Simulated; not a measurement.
## (CdTe)6/(HgTe)2 zinc blende (001) superlattice on CdTe

A (001) superlattice of 6 double layers of CdTe and 2 of HgTe (both in the zinc blende type), in-plane lattice that of CdTe; the cell holds Cd6Te8Hg2.

Level of theory: PBE (plane waves to 420 eV, PAW). Spin–orbit coupling is left out; with elements this heavy it can move edges by tenths of an eV. Its k-point mesh 7×7×1, Fermi–Dirac width 0.01 eV.

| Quantity | Value |
|---|---|
| period | 26.53 Å |
| in-plane lattice vector | 4.680 Å |
| PBE gap of the superlattice over the mesh and listed points off it | 0.13 eV |

```yaml
crystal:
  lattice:
    - [4.67978, 0.00000, 0.00000]
    - [0.00000, 4.67978, 0.00000]
    - [0.00000, 0.00000, 26.53313]
  atoms:
    - { symbol: Cd, position: [0.00000, 0.00000, 0.00000] }
    - { symbol: Te, position: [0.50000, 0.00000, 0.06234] }
    - { symbol: Cd, position: [0.50000, 0.50000, 0.12468] }
    - { symbol: Te, position: [0.00000, 0.50000, 0.18702] }
    - { symbol: Cd, position: [0.00000, 0.00000, 0.24936] }
    - { symbol: Te, position: [0.50000, 0.00000, 0.31170] }
    - { symbol: Cd, position: [0.50000, 0.50000, 0.37404] }
    - { symbol: Te, position: [0.00000, 0.50000, 0.43638] }
    - { symbol: Cd, position: [0.00000, 0.00000, 0.49872] }
    - { symbol: Te, position: [0.50000, 0.00000, 0.56106] }
    - { symbol: Cd, position: [0.50000, 0.50000, 0.62340] }
    - { symbol: Te, position: [0.00000, 0.50000, 0.68574] }
    - { symbol: Hg, position: [0.00000, 0.00000, 0.74872] }
    - { symbol: Te, position: [0.50000, 0.00000, 0.81170] }
    - { symbol: Hg, position: [0.50000, 0.50000, 0.87468] }
    - { symbol: Te, position: [0.00000, 0.50000, 0.93766] }
```
